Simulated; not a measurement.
# (MgTe)7/(CdTe)7 wurtzite (11-20) superlattice on MgTe (MgTe and CdTe held in this type, which need not be the stable form)

A (11-20) superlattice of 7 layers of MgTe and 7 of CdTe (both in the wurtzite type), in-plane lattice that of MgTe; the cell holds Mg14Te28Cd14 (MgTe and CdTe held in this type, which need not be the stable form).

All values below come from PBE (plane waves to 420 eV, PAW). No spin–orbit coupling; with elements this heavy it can move edges by tenths of an eV. Its k-point mesh 3×3×1, Fermi–Dirac width 0.01 eV.

```
Item                                                                  Value
------------------------------------------------------------------  -------
period                                                              32.77 Å
in-plane lattice vector                                             7.982 Å
PBE gap of the superlattice over the mesh and listed points off it  1.11 eV
```

```xyz
56
Lattice="7.9817 0.0000 0.0000 0.0000 7.4996 0.0000 0.0000 0.0000 32.7724" Properties=species:S:1:pos:R:3 pbc="T T T"
Mg    -0.0090    -0.0110     0.0285
Te    -0.0028     2.8008     0.0396
Mg     5.3301     3.7388     0.0285
Te     5.3239     6.5506     0.0396
Mg     3.9847    -0.0118     2.3299
Te     3.9926     2.8076     2.3263
Mg     1.3364     3.7380     2.3299
Te     1.3286     6.5574     2.3263
Mg    -0.0016    -0.0135     4.6309
Te     0.0008     2.8088     4.6310
Mg     5.3227     3.7363     4.6309
Te     5.3203     6.5586     4.6310
Mg     3.9901    -0.0135     6.9345
Te     3.9915     2.8093     6.9345
Mg     1.3310     3.7363     6.9345
Te     1.3296     6.5591     6.9345
Mg    -0.0016    -0.0135     9.2380
Te     0.0008     2.8088     9.2379
Mg     5.3227     3.7363     9.2380
Te     5.3203     6.5586     9.2379
Mg     3.9847    -0.0118    11.5390
Te     3.9926     2.8076    11.5426
Mg     1.3364     3.7380    11.5390
Te     1.3286     6.5574    11.5426
Mg    -0.0090    -0.0110    13.8404
Te    -0.0028     2.8008    13.8293
Mg     5.3301     3.7388    13.8404
Te     5.3239     6.5506    13.8293
Cd     3.9841    -0.0002    16.1776
Te     4.0411     2.8501    16.1747
Cd     1.3370     3.7497    16.1776
Te     1.2800     6.5999    16.1747
Cd    -0.0155    -0.0011    18.5602
Te     0.0519     2.8441    18.5630
Cd     5.3366     3.7487    18.5602
Te     5.2693     6.5939    18.5630
Cd     3.9688     0.0009    20.9406
Te     4.0463     2.8439    20.9420
Cd     1.3523     3.7507    20.9406
Te     1.2748     6.5937    20.9420
Cd    -0.0243     0.0014    23.3207
Te     0.0568     2.8438    23.3207
Cd     5.3455     3.7512    23.3207
Te     5.2644     6.5936    23.3207
Cd     3.9688     0.0009    25.7007
Te     4.0463     2.8439    25.6994
Cd     1.3523     3.7507    25.7007
Te     1.2748     6.5937    25.6994
Cd    -0.0155    -0.0011    28.0812
Te     0.0519     2.8441    28.0783
Cd     5.3366     3.7487    28.0812
Te     5.2693     6.5939    28.0783
Cd     3.9841    -0.0002    30.4637
Te     4.0411     2.8501    30.4667
Cd     1.3370     3.7497    30.4637
Te     1.2800     6.5999    30.4667
```
